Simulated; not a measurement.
CH4 on the 1x1 (10-10) surface of wurtzite ZnO (cut with top plane O + Zn), one in a 2x1 cell, energies for each (34.7 Å²). Energies are against CH4(g), without zero-point or thermal terms; each row is named by its start (#2, #3: further inequivalent places of a kind).

Host crystal: wurtzite ZnO, with a band gap (PBE, scalar-relativistic without spin-orbit coupling).

Method: PBE with D3(BJ) dispersion (plane waves to 420 eV, PAW).

Set-up: 37 atoms, 9.4 Å thick at the start under the adsorbate (thin: gaps and levels are the slab's own); mesh 3x4x1; 0.01 eV smearing; dipole correction on; 16 atoms held, the rest relaxed; each run with such symmetry as its start has; no spin, no spin-orbit, no U.

A negative adsorption energy means that the adsorbate is more stable on the surface than in its reference. Starts that drift may end in the same place. Heights count from the host atoms within 0.3 Å of the top one.

```json
[
 {"starting site": "top O", "E_ads (eV)": "-0.26", "height (Å)": "2.36", "nearest host atom (Å)": "Zn 3.10", "bonded to": "none within bonding distance", "change of the vacuum step (eV)": "-0.42", "lateral drift (Å)": "2.6"},
 {"starting site": "top Zn", "E_ads (eV)": "-0.27", "height (Å)": "2.41", "nearest host atom (Å)": "Zn 2.91", "bonded to": "none within bonding distance", "change of the vacuum step (eV)": "-0.52", "lateral drift (Å)": "1.0"},
 {"starting site": "top Zn #2", "E_ads (eV)": "-0.26", "height (Å)": "2.36", "nearest host atom (Å)": "Zn 3.33", "bonded to": "none within bonding distance", "change of the vacuum step (eV)": "-0.37", "lateral drift (Å)": "1.8"},
 {"starting site": "over O at depth 0.9 Å", "E_ads (eV)": "-0.26", "height (Å)": "2.36", "nearest host atom (Å)": "Zn 3.24", "bonded to": "none within bonding distance", "change of the vacuum step (eV)": "-0.38", "lateral drift (Å)": "0.3"},
 {"starting site": "hollow O-O-Zn-Zn-Zn", "E_ads (eV)": "-0.27", "height (Å)": "2.38", "nearest host atom (Å)": "Zn 2.95", "bonded to": "none within bonding distance", "change of the vacuum step (eV)": "-0.48", "lateral drift (Å)": "1.9"}
]
```
